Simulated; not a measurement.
# Response to strain in NiSi

The reference is NiSi (space group Pnma, No. 62; a = 5.190 Å, b = 3.350 Å, c = 5.624 Å; non-magnetic). Axes: x, y, z lie along a, b, c of the conventional cell.

Strains are applied to the cell and any free atomic positions relax; under biaxial strain the out-of-plane vector relaxes too.

Levels (PAW): PBE (420 eV, no spin-orbit coupling); r2SCAN (500 eV, no SOC).

The base cell above is that of PBE; each level relaxes its own structures.

| case | shortest interatomic distance, PBE | shortest interatomic distance, r2SCAN |
|---|---|---|
| biaxial strain −1.74 %, plane normal [001], relaxed out of plane | 2.276 Å | 2.254 Å |
| biaxial strain −1.17 %, plane normal [001], relaxed out of plane | 2.279 Å | 2.257 Å |
| biaxial strain +1.07 %, plane normal [001], relaxed out of plane | 2.295 Å | 2.271 Å |
| biaxial strain +4.33 %, plane normal [001], relaxed out of plane | 2.318 Å | 2.292 Å |
| strain tensor (xx, yy, zz, yz, xz, xy) = (−1.93, +1.37, +0.60, +0.31, −1.16, +0.07) % | 2.266 Å | 2.243 Å |

PBE lies above r2SCAN in every row, by a little over 0.02 Å. They put the cases in the same order.

Without a gap, meshes like the base's 9×14×8 leave anisotropic stresses uncertain by several tenths of a GPa, and small strain energies with them. Stability against distortions was not tested. Starting moments died away, wholly or in part, for the base; another magnetic solution may exist. The final runs are not spin-polarised.
